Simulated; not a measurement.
## Response to strain in ZnGeP2

The reference is ZnGeP2 in the chalcopyrite structure (space group I-42d, No. 122; a = 5.500 Å, c = 10.844 Å). Axes: x, y, z lie along a, b, c of the conventional cell.

Strains are applied to the cell and any free atomic positions relax; under biaxial strain the out-of-plane vector relaxes too; under stress the whole cell relaxes.

The values are results of PBE (PAW; 420 eV plane waves; without spin-orbit coupling), not measurements.

Notes on the quantities. pressure: mean of the normal stresses, compression positive; band gap: an upper bound: an edge found on the path is not a true extremum; the base alone; energy relative to the base: free energy F.

```json
[
 {"variant": "base", "pressure": "0.00 GPa", "band gap": "1.14 eV", "energy relative to the base": "0 meV/atom", "shortest interatomic distance": "2.360 Å"},
 {"variant": "biaxial strain +1.85 %, plane normal [001], relaxed out of plane", "pressure": "[?]", "band gap": "0.97 eV", "energy relative to the base": "+5.2 meV/atom", "shortest interatomic distance": "2.372 Å"},
 {"variant": "uniaxial strain ε_yy = +5.93 %", "pressure": "[?]", "band gap": "0.71 eV", "energy relative to the base": "[?]", "shortest interatomic distance": "2.393 Å"},
 {"variant": "tensor shear ε_yz = −1.18 %", "pressure": "0.02 GPa", "band gap": "0.98 eV", "energy relative to the base": "+2.2 meV/atom", "shortest interatomic distance": "2.351 Å"},
 {"variant": "uniaxial stress, 2 GPa tension along z", "pressure": "–", "band gap": "1.09 eV", "energy relative to the base": "+2.8 meV/atom", "shortest interatomic distance": "[?]"}
]
```

Problem. Some entries are withheld; estimate them.

Solution. 
- biaxial strain +1.85 %, plane normal [001], relaxed out of plane, pressure: -1.44 GPa
- uniaxial strain ε_yy = +5.93 %, pressure: -3.75 GPa
- uniaxial strain ε_yy = +5.93 %, energy relative to the base: +25 meV/atom
- uniaxial stress, 2 GPa tension along z, shortest interatomic distance: 2.369 Å

Beyond what the load breaks, stability against distortions was not tested.
